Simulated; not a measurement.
Start of a relaxation of fcc Pd (1 1 1) on 3C silicon carbide (1 1 1) (film strained to the substrate, faces as cut), prepared with a machine-learned potential:

```
CELL_PARAMETERS angstrom
      5.36438     0.00000     0.10298
     -2.68219     4.64569     0.00807
      1.84796    -1.21017    25.37780
ATOMIC_POSITIONS crystal
  C  0.19176 0.52023 0.03916
  C  0.67788 0.81502 0.02949
  C  0.31600 0.34171 0.03606
  C  0.01981 0.90365 0.12920
  C  0.68390 0.23596 0.12728
  C  0.35403 0.57394 0.13768
  C  0.97940 0.25230 0.23090
  C  0.65621 0.58927 0.23118
  C  0.31835 0.92847 0.23114
  C  0.95096 0.60902 0.33068
  C  0.61607 0.94146 0.33062
  C  0.28306 0.27691 0.33064
  C  0.91818 0.96163 0.43048
  C  0.57957 0.29211 0.43040
  C  0.24889 0.63062 0.43024
  C  0.87649 0.31167 0.52784
  C  0.55020 0.64824 0.52753
  C  0.21105 0.97959 0.53433
  Si 0.04150 0.56540 0.10836
  Si 0.68530 0.88886 0.10479
  Si 0.35406 0.24360 0.10605
  Si 0.99305 0.91858 0.20514
  Si 0.65944 0.25077 0.20400
  Si 0.32652 0.58656 0.20950
  Si 0.95673 0.26950 0.30557
  Si 0.62688 0.60403 0.30572
  Si 0.29211 0.93962 0.30576
  Si 0.92257 0.62210 0.40537
  Si 0.59252 0.95697 0.40534
  Si 0.25747 0.29111 0.40538
  Si 0.89453 0.97541 0.50503
  Si 0.54830 0.30186 0.50498
  Si 0.22134 0.64887 0.50437
  Si 0.92951 0.35630 0.60027
  Si 0.43834 0.60578 0.59932
  Si 0.17626 0.07770 0.61141
  Pd 0.61454 0.41252 0.66006
  Pd 0.13611 0.42703 0.70333
  Pd 0.69924 0.95581 0.65962
  Pd 0.14183 0.90653 0.69502
  Pd 0.08011 0.18119 0.79799
  Pd 0.59138 0.17695 0.76199
  Pd 0.08128 0.68173 0.79921
  Pd 0.61387 0.68804 0.76142
  Pd 0.54669 0.94160 0.86056
  Pd 0.03581 0.94523 0.89479
  Pd 0.53963 0.43903 0.86002
  Pd 0.00943 0.43792 0.89629
  Pd 0.96969 0.69036 0.00546
  Pd 0.48201 0.69423 0.95598
  Pd 0.92646 0.16923 0.98883
  Pd 0.45612 0.18972 0.96952
```

All values below come from PBE (plane waves to 420 eV, PAW). Scalar-relativistic, without spin–orbit coupling; the runs are not spin-polarised. Its k-point mesh 6×6×1, Fermi–Dirac width 0.05 eV.

Held fixed: cell quantities a, b, gamma; free forces relaxed under 0.04 eV/Å.

What does it relax into, and how much energy is released?

The energy falls by 0.797 eV, and the end has space group P1.

```
CELL_PARAMETERS angstrom
      5.36221    -0.00112     0.18417
     -2.68133     4.64613    -0.02393
      2.23130    -1.16342    25.39180
ATOMIC_POSITIONS crystal
  C  0.19599 0.44746 0.03959
  C  0.72743 0.88597 0.02976
  C  0.34749 0.30135 0.03836
  C  0.05816 0.89383 0.12815
  C  0.72265 0.23283 0.12972
  C  0.39635 0.57192 0.13569
  C  0.00873 0.24818 0.23074
  C  0.67874 0.58374 0.23185
  C  0.34260 0.91920 0.23167
  C  0.96079 0.59997 0.33131
  C  0.62738 0.93395 0.33125
  C  0.29368 0.26831 0.33143
  C  0.91223 0.95057 0.43135
  C  0.57665 0.28297 0.43136
  C  0.24490 0.62004 0.43094
  C  0.86390 0.30199 0.52929
  C  0.52829 0.63421 0.52936
  C  0.19382 0.96824 0.53404
  Si 0.08004 0.55458 0.10718
  Si 0.72976 0.89138 0.10509
  Si 0.40052 0.23677 0.10674
  Si 0.02169 0.91009 0.20533
  Si 0.68756 0.24594 0.20585
  Si 0.35756 0.58225 0.20844
  Si 0.97199 0.26168 0.30608
  Si 0.64096 0.59657 0.30657
  Si 0.30579 0.93116 0.30658
  Si 0.92321 0.61291 0.40624
  Si 0.59085 0.94717 0.40621
  Si 0.25666 0.28070 0.40642
  Si 0.87497 0.96305 0.50652
  Si 0.53971 0.29546 0.50653
  Si 0.20788 0.63315 0.50565
  Si 0.90734 0.33940 0.60215
  Si 0.41246 0.59211 0.60221
  Si 0.15624 0.05073 0.61013
  Pd 0.59802 0.41895 0.66143
  Pd 0.11106 0.44083 0.70070
  Pd 0.66378 0.95188 0.66144
  Pd 0.11342 0.92113 0.69654
  Pd 0.06242 0.20349 0.79470
  Pd 0.58072 0.20195 0.76310
  Pd 0.06580 0.70612 0.79540
  Pd 0.58113 0.70228 0.76274
  Pd 0.51883 0.96433 0.86460
  Pd 0.99934 0.96393 0.88819
  Pd 0.51947 0.46381 0.86185
  Pd 0.01120 0.47106 0.89047
  Pd 0.92343 0.71686 0.98377
  Pd 0.42946 0.72096 0.97456
  Pd 0.91465 0.21907 0.98333
  Pd 0.43470 0.21545 0.96268
```
